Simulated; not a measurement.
Results of PBE (plane waves, PAW) for rutile FeF2.

Numerical settings: plane-wave cutoff 520 eV, 8×8×10 k mesh (along the axes of the cell as run), Fermi–Dirac smearing 0.01 eV, spin-polarised with parallel moments, scalar-relativistic PAW data made under PBE.

Computed at the level's own relaxed cell.

Q: Estimate the pressure derivative B′ of the bulk modulus, smallest direct gap on the k points sampled, volume per atom and c axis length that the calculation returns.

A: 
- pressure derivative B′ of the bulk modulus: 4.5
- smallest direct gap on the k points sampled: 0.28 eV
- volume per atom: 12.60 Å³/atom
- c axis length: 3.378 Å

Note: the magnetic order was assumed, not searched for or taken from measurement; the relaxation could not lower the start's symmetry, so the cell can be a saddle point above a distorted one; without U or exact exchange, gaps and moments of open d shells tend to come out too small; the bulk modulus comes from volumes at which shape and atoms were relaxed.
